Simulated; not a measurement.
## Response to strain in SrTe

Start from SrTe in the rock salt structure (space group Fm-3m, No. 225; a = 6.719 Å). Axes: x, y, z lie along the cube axes.

Strains are applied to the cell and any free atomic positions relax; under biaxial strain the out-of-plane vector relaxes too.

Computed with DFT with PBE, PAW potentials and a 420 eV plane-wave cutoff, no spin-orbit coupling.

```tsv
biaxial strain, plane normal [111], relaxed out of plane (%)	out-of-plane strain (%)
-2.5	2.13
-2.08	1.77
-1.67	1.42
-1.25	1.06
-0.83	0.70
-0.42	?
0	0.00
```

Problem. Fit ε⊥ = −νε + γε² (strains in %) to the rows shown and predict the withheld row.

Solution. Least squares on the printed values gives ν = 0.84 (the biaxial Poisson response) and γ = 0.004 (largest residual 0.00 %); this predicts 0.35 %, and the run gives 0.33 %, 0.02 lower.

No phonon test of stability was made.
